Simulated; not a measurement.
Data:

```
CELL_PARAMETERS angstrom
      0.00000     2.94491     2.94491
      2.94491     0.00000     2.94491
      2.94491     2.94491     0.00000
ATOMIC_POSITIONS crystal
  Pb 0.00000 0.00000 0.00000
  Se 0.50000 0.50000 0.50000
```

No spin polarisation.

The values are results of LDA (PAW; 420 eV plane waves; spin-orbit coupling left out), not measurements. Settings: 10×10×10 k-points, 0.05 eV Fermi–Dirac smearing.

### Question
Predict the pressure.

### Answer
5.2 GPa.

The cells carry an imposed strain or load. Stability against distortions was not tested. The cell was made from PbSe in the rock salt structure (space group Fm-3m, No. 225) by this change: isotropic strain −2.50 %.
